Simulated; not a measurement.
Cost and result by functional for the adsorption energy of Cl on the 1x1 (100) surface of monoclinic ZrO2 (cut with top plane 2 O), one in a 1x1 cell, started at the site 'hollow O-O-O', in the program (plane waves, PAW). Single points on the PBE structure, on one kind of machine; costs are rough ratios of the slab run's core time (references not counted) to the cheapest single point. r2SCAN's cost holds its higher cutoff (500 against 420 eV). Differences are taken against r2SCAN for comparison alone: no measured value is at hand, so the table doesn't rank accuracy. The points keep PBE's geometry, so the relaxation of a polaron and the settling of charge on one site are left out.

Host crystal: monoclinic ZrO2, with a band gap (PBE, scalar-relativistic without spin-orbit coupling).

Slab: 25 atoms, 9.4 Å thick at the start under the adsorbate (thin: gaps and levels are the slab's own); k 4x4x1, smearing 0.01 eV, dipole-corrected; 12 atoms held, the rest relaxed; no symmetry held; spin-polarised, ending with about 1.0 μB a cell; orders that need a larger cell were not tried, no spin-orbit, no U, no dispersion correction. At the end it is bonded to Zr. In PBE it is, or lies within 0.03 eV of, the lowest of the starts that converged. These notes are the PBE run's. RPBE: The program's check for a lower electronic state was not made. r2SCAN: The program's check for a lower electronic state was not made. Adsorption energies are against ½ Cl2(g). A negative adsorption energy means that the adsorbate is more stable on the surface than in its reference.

```csv
functional,relative cost,adsorption energy (eV),less r2SCAN (eV)
RPBE,1,0.27,0.39
r2SCAN,2,-0.11,0.00
PBE (the relaxed run's value),–,0.11,0.22
```

The values span 0.39 eV, while the single points' costs differ by a factor of roughly 2. Differences are of unrounded values.

The program is a quantum-chemistry and plane-wave code.
